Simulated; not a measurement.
Troubleshooting the program: a failed run on a (111) slab of AgCl (cut from a parent of space group no. 225; 16 atoms in the cell). The aim is a self-consistent single point with DFT, PBE, plane waves, PAW files.

Cell that was meant: a = 7.7246 Å, b = 7.7246 Å, c = 20.8024 Å, α = 90.00°, β = 90.00°, γ = 60.00°.

Part of the input:

Input:
```yaml
hamiltonian:
  xc: pbe
  pseudopotentials: { paw: { folder: ./paw }, kind: paw }
efield:
  axis: 1
  dipole_correction: true
scf:
  occupations: { method: cold, width: 0.1 }
output:
  forces: true
  eigenvalues: true
```

The program printed (abridged):

```
WARN the atoms were moved onto the symmetric positions of the space group found under crystal.symmetry.tolerance 1.0e-5 (fractional …
WARN basis.ecutwfc = 420 eV, the default
WARN dft: RAYON_NUM_THREADS=1 ignored (pool sized by the plan → 1); use --threads N
Pseudopotentials: kind: paw
Pseudopotential: Ag, paw, valence charge 19
Pseudopotential: Cl, paw, valence charge 7
Crystal: 16 atoms, lattice volume = 1074.982 Å³
Basis set: ecut = 420 eV, 21015 PW (Γ), exchange–correlation on 108×108×288 points (8 copies of the dense FFT grid, shifted against one another)
Bands: 125, of which v1, the nominal top of the filled ones, is band 104 counted from 1 (103 counted from 0)
Symmetry: 4 space group operations
k-points: 4 of 9 (time reversal used)
Initial density: superposition of atomic densities (neutral atoms: chi_scale 0, normalization atom)
Initial wavefunctions: pseudopotential atomic-orbital guess
Eigensolver: davidson
Functional: x = pbe(κ = 0.804, μ = 0.2195149727645171), c = pbe(β = 0.06672455060314922)
all-band conjugate gradients solve this SCF's bands
Error: efield: ion 1 (Ag) at fractional coordinate 0.1370 along the field axis lies inside the sawtooth ramp with 2 of the planes that the density is read on at each end, [0.9666, 0.1407] — the ramp must sit in vacuum (an ion there feels the fictitious reversed slope); set or move the ramp (efield.ramp_position / ramp_width) or move the geometry
```

Question: From the messages shown, name the fault and mend the input.

Answer: The fault is a dipole correction along a periodic direction; here the program stops on it instead of giving results. To fix it, set the axis across the vacuum. The program stopped before any SCF iteration.

An input that runs, with the dipole correction left out rather than turned across the vacuum, differs in these lines (not the only fix; some lines may just follow from the change or write a value another way):
```diff
-efield:
-  axis: 1
-  dipole_correction: true
+  stress: true
```

With that input, the run converged in 16 iterations: free energy E − TS (on the zero of these files) -69362.0060 eV; Fermi level (on the code's own zero) -1.26 eV; pressure averaged over the cell with its vacuum -0.41 GPa; largest force (vector length) 1.374 eV/Å (DFT, PBE, plane waves, PAW files).

On the input that runs: the starting cell comes from a database of computed structures (which also holds hypothetical and non-ambient phases and stackings), without a prior relaxation at this level. The slab is cut from that crystal, and its faces are unrelaxed. It is polar, with one face of Ag and one of Cl, so without a dipole correction its energy, Fermi level and forces carry the effect of a spurious field between periodic images; for sound values, keep the correction and set its axis across the vacuum. Its lattice was rescaled in the plane by a random factor within 2.5 % of one. Spin polarisation is off, though cut faces can carry moments; the slab shows no gap. Forces in this geometry exceed 1 eV/Å.
